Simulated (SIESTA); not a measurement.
## Convergence study of the cutoff of the real-space grid for PtSe₂ (P3m1, 3 atoms in the cell)

```
CELL_PARAMETERS angstrom
      1.85940    -3.22058     0.00000
      1.85940     3.22058     0.00000
      0.00000     0.00000     5.06476
ATOMIC_POSITIONS crystal
  Pt 0.00000 0.00000 0.00987
  Se 0.33333 0.66667 0.25500
  Se 0.66667 0.33333 0.74500
```

Level of theory: SIESTA with GGA PBE, numerical atomic orbitals TZP, PseudoDojo PBE standard norm-conserving potentials (rewritten from UPF to PSML).

Base settings: XC.functional = GGA; XC.authors = PBE; potentials = PseudoDojo PBE standard; PAO.BasisSize = TZP; PAO.EnergyShift = 0.01 Ry; MeshCutoff = 350 Ry; kgrid.MonkhorstPack = 3 3 2; OccupationFunction = FD; ElectronicTemperature = 0.01 eV; MaxSCFIterations = 150.

The second cell is the first with its lattice scaled by 0.98.

The mesh stays at the base's, so the ladder's end is converged at best in this setting alone.

Only quantities that move along the ladder and can be compared are tabulated.

Core times come from one kind of shared machine, to one figure; runs under 30 s give none.

The starting cell has typed, rounded lattice constants, without a prior relaxation at this level. Its lattice was rescaled by up to half a per cent. One atom was moved a little off its site on purpose. Spin polarisation is off. Values carry the incompleteness of an atom-centred basis. In the base run, with a pressure of about 11 GPa the cell is away from its equilibrium volume at this level. In the base run, forces exceed 1 eV/Å. Without a gap this mesh is coarse (it stands for a supercell whose shortest vector is 10 Å).

| MeshCutoff | free energy less the last step's (meV/atom) | energy of the compressed cell less the first (meV/atom) | pressure (GPa) | largest difference of a force vector from the last step's (eV/Å) | core time / last (rough) |
|---|---|---|---|---|---|
| 122 Ry (140 Ry used) | -100.08 | 127.46 | 11.77 | 0.029 | – |
| 140 Ry (153 Ry used) | -91.72 | 119.11 | 11.70 | 0.033 | – |
| 210 Ry (240 Ry used) | -28.12 | 121.60 | 11.00 | 0.010 | – |
| 280 Ry (314 Ry used) | -10.37 | 111.26 | 10.73 | 0.006 | – |
| 315 Ry (345 Ry used) | -9.31 | 118.67 | 10.71 | 0.005 | – |
| 385 Ry (388 Ry used) | -5.55 | 119.29 | 10.72 | 0.007 | 0.5 |
| 420 Ry (426 Ry used) | -5.14 | 119.24 | 10.70 | 0.006 | – |
| 473 Ry (559 Ry used) | -1.58 | 118.80 | 10.65 | 0.004 | 0.7 |
| 612 Ry (614 Ry used) | -1.35 | 118.77 | 10.64 | 0.002 | 0.7 |
| 840 Ry (873 Ry used) | 0.00 | 118.65 | 10.63 | 0.000 | 1 |

Coarsest MeshCutoff that holds the free energy within 2 meV/atom: not settled: the last two steps still differ by 1.4 meV/atom, over half the tolerance, so the ladder does not show it.

Coarsest MeshCutoff that holds the energy of the compressed cell less the first within 2 meV/atom of the last step, with all finer ones: 315 Ry (345 Ry used); the step before is off by 7.4 meV/atom.

Two neighbours can agree and both be off: 385 Ry and 420 Ry differ by 0.41 meV/atom in the free energy, yet lie about 5.1 meV/atom from the last step.

Left out of this page: 2 runs of the series outside the window shown, repeating another row's setting, or not comparable.
